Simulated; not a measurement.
# Worked energetics: Si(111):H with two OH

Periodic model of Si(111):H with two OH, 3 bilayers (cell 11.5 x 6.6 Å; k mesh 1x2x1). Calculation: PBE-D3(BJ) (plane waves to 420 eV, PAW). The slab states were run without spin polarisation. Saddle heights at 0 K without zero-point terms (NEB or saddle search) between ends relaxed from single starting guesses; cell and mesh not converged. The program's default check of the saddle order raised no doubt, which doesn't prove first order.

The reaction: BCl3 exchanges a ligand with a surface O-H group and HCl forms.

The adsorption energy of BCl3 at the start, against the free BCl3 and the surface before it arrives, is -0.66 eV.

Total energies of the cell in eV (only differences have meaning):

```json
[
 {"state": "start", "energy (eV)": "-27621.268"},
 {"state": "top of the barrier", "energy (eV)": "-27620.870"},
 {"state": "end", "energy (eV)": "-27621.552"}
]
```

Task: Work out the barrier, the reaction energy, the back barrier, whether reaction or desorption wins, the rate at 523 K and the temperature at which it reaches one per second, for an assumed prefactor of 1e13 per second.

Result: Barrier = -27620.870 - (-27621.268) = 0.40 eV. Reaction energy = -27621.552 - (-27621.268) = -0.28 eV. Back barrier = -27620.870 - (-27621.552) = 0.68 eV.
Against the free BCl3 and the slab the top lies at adsorption energy + barrier = -0.66 + 0.40 = -0.26 eV, below the separated reactants, so on energy alone an adsorbed molecule reacts more readily than it leaves.
With equal prefactors, reaction over desorption at 523 K = exp((0.66 - 0.40) / 0.0451) = about 10^2.5; desorption usually has the larger prefactor, which lowers this ratio.
With an assumed prefactor of 1e13 per second, the rate at 523 K (kT = 0.0451 eV) is 1e13 x exp(-0.40 / 0.0451) = about 10^9.1 per second, and it reaches one per second at T = 0.40 / (8.617e-5 x ln 1e13) = about 160 K. A hydrogen atom moves in this step, so zero-point energy and tunnelling, left out here, usually make it faster, above all at low temperature.
